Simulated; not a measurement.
## O vacancy (V_O) in bixbyite In2O3

Computed with PBE, PAW (plane waves to 420 eV). Cell: 80 sites, 1×1×1 repeats of a cell of 80 atoms; final energies on a 2×2×2 Γ-centred mesh. Site at the start: the O site. Energies of charged states are corrected for periodic images (point charge plus alignment at distant sites). Dielectric constants: PBE linear response of the host. Host gap at this level: 0.94 eV. Finite-size and sampling errors can reach tenths of an eV here. The semilocal functional narrows the gap, so deep levels can fall outside it. Spin–orbit coupling is left out. Each state is the lowest found from its start.

Formation energies E_f are given with the Fermi level at the valence-band maximum. Chemical conditions: In-rich (Δμ(O) = -2.59 eV; only phases computed here count, gases as isolated molecules at 0 K); O-rich (Δμ(O) = 0.00 eV; only phases computed here count, gases as isolated molecules at 0 K). Reference phases: O: O2 molecule in a box.

Charges with a result: +2, +1, 0, −1. Others weren't obtained, and one of them could lie lower, also by skipping a charge.

```
charge         moment (μB)  point group  largest move off a lattice site (Å)  image correction with alignment (eV)  E_f, In-rich (eV)  E_f, O-rich (eV)
------  ------------------  -----------  -----------------------------------  ------------------------------------  -----------------  ----------------
+2      not spin-polarised           C1                                 0.28                                  0.45              -2.20              0.39
+1*               quenched           C1                                 0.24                                     –                  –                 –
0*      not spin-polarised           C1                                 0.10                                     –                  –                 –
−1*               quenched           C1                                 0.15                                     –                  –                 –
```

* No bound level could be told apart in this cell: at charge +1 electrons occupy the conduction band; at charge 0 electrons occupy the conduction band; at charge −1 electrons occupy the conduction band. The relaxation still changes strongly with charge (largest move 0.28 Å at +2, 0.10 Å at 0), so part of the added charge may sit at the vacancy. This small cell can't tell a shallow state from a deeper one, and gives no level.

Point groups are those of the whole cell at tolerances of 0.03 and 0.1 Å ("near" where only the looser one holds); none is given for unsettled states.

Starting moments that weren't kept: charge +1 began with 1 μB and ended with 0.0; charge −1 began with 1 μB and ended with 0.0.

Flagged in the runs: a host whose relaxation on this sampling wasn't shown to rest, a strain field that reaches the edge of the cell, host ions not shown at rest.
